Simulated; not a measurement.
## MgS, response to strain

Take MgS in the rock salt structure (space group Fm-3m, No. 225; a = 5.230 Å) as the base. Axes: x, y, z lie along the cube axes.

Strains are applied to the cell and any free atomic positions relax.

Computed with PBE, spin-orbit coupling left out.

Candidates:
(a) uniaxial strain ε_zz = −3.00 %
(b) uniaxial strain ε_zz = +2.00 %
(c) uniaxial strain ε_zz = −2.50 %
(d) uniaxial strain ε_zz = −1.50 %
(e) uniaxial strain ε_zz = −1.00 %

Notes on the quantities. energy relative to the base: free energy F.

Order them by energy relative to the base, lowest first.

(e) uniaxial strain ε_zz = −1.00 % (+0.8 meV/atom), (d) uniaxial strain ε_zz = −1.50 % (+1.9 meV/atom), (b) uniaxial strain ε_zz = +2.00 % (+2.8 meV/atom), (c) uniaxial strain ε_zz = −2.50 % (+5.4 meV/atom), (a) uniaxial strain ε_zz = −3.00 % (+7.9 meV/atom)

Stability against distortions was not tested.
